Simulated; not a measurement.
We consider L1₂ (Cu3Au-type) Pt3Co, described by r²SCANh (PAW).

Settings: plane-wave cutoff 520 eV, 8×8×8 k mesh, Fermi–Dirac smearing 0.05 eV, spin-polarised with parallel moments, scalar-relativistic PAW data made under PBE.

Cell (relaxed at this level):

```xyz
4
Lattice="3.8710 0.0000 0.0000 0.0000 3.8710 0.0000 0.0000 0.0000 3.8710" Properties=species:S:1:pos:R:3 pbc="T T T"
Co     0.0000     0.0000     0.0000
Pt     0.0000     1.9355     1.9355
Pt     1.9355     0.0000     1.9355
Pt     1.9355     1.9355     0.0000
```
Starting moments (μB, in the order of the record's atoms Co Pt Pt Pt): 2.0 0.0 0.0 0.0.

Question: Predict the bulk modulus B0, magnetic moment (largest site, within a sphere) and pressure derivative B′ of the bulk modulus.

Answer: 
bulk modulus B0: 244 GPa
magnetic moment (largest site, within a sphere): 2.41 μB
pressure derivative B′ of the bulk modulus: 5.2

Moments are spin moments.

Spin–orbit coupling is not included.
